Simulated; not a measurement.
Starting structure for H on the 1x1 (0001) surface of MoP (cut with top plane Mo), one in a 1x1 cell, started at the site 'bridge Mo-Mo (span 3.2 Å)'.

```
CELL_PARAMETERS angstrom
      3.24227     0.00000     0.00000
     -1.62114     2.80789     0.00000
      0.00000     0.00000    29.00000
ATOMIC_POSITIONS crystal
  Mo 0.00000 0.00000 0.33802
  P  0.66667 0.33333 0.38691
  Mo 0.00000 0.00000 0.44476
  P  0.66667 0.33333 0.50000
  Mo 0.00000 0.00000 0.55524
  P  0.66667 0.33333 0.61309
  Mo 0.00000 0.00000 0.66198
  H  0.00000 0.50000 0.69646
```

The numbers are results of PBE (plane waves to 420 eV, PAW), not measurements.

Model: 8-atom slab, 9.4 Å thick at the start under the adsorbate (thin: gaps and levels are the slab's own), 10x10x1 mesh, Fermi-Dirac 0.1 eV, dipole correction, 3 atoms held, the rest relaxed; start symmetry kept, larger cells not searched; no spin, no spin-orbit, no U, no dispersion correction. Held atoms (counted from 1): 1, 2, 3.

**Question.** Which atoms move most when this structure relaxes, how far, and what energy is gained?

**Answer.** the energy falls by 0.34 eV. At the end it is bonded to Mo. In PBE it is, or lies within 0.03 eV of, the lowest of the starts that converged. Moves over a fifth of the largest (Å, atoms counted from 1):

```json
[
 {"atom": "H8", "Δx": "0.79", "Δy": "0.46", "Δz": "-0.13"}
]
```

Path of the relaxation:

```json
[
 {"step": "1", "E − E_final (eV)": "0.338", "largest force component (eV/Å)": "1.201"},
 {"step": "2", "E − E_final (eV)": "0.261", "largest force component (eV/Å)": "0.318"},
 {"step": "3", "E − E_final (eV)": "0.203", "largest force component (eV/Å)": "0.245"},
 {"step": "4", "E − E_final (eV)": "0.127", "largest force component (eV/Å)": "0.271"},
 {"step": "5", "E − E_final (eV)": "0.050", "largest force component (eV/Å)": "0.251"},
 {"step": "6", "E − E_final (eV)": "0.008", "largest force component (eV/Å)": "0.138"},
 {"step": "8", "E − E_final (eV)": "0.000", "largest force component (eV/Å)": "0.010"}
]
```
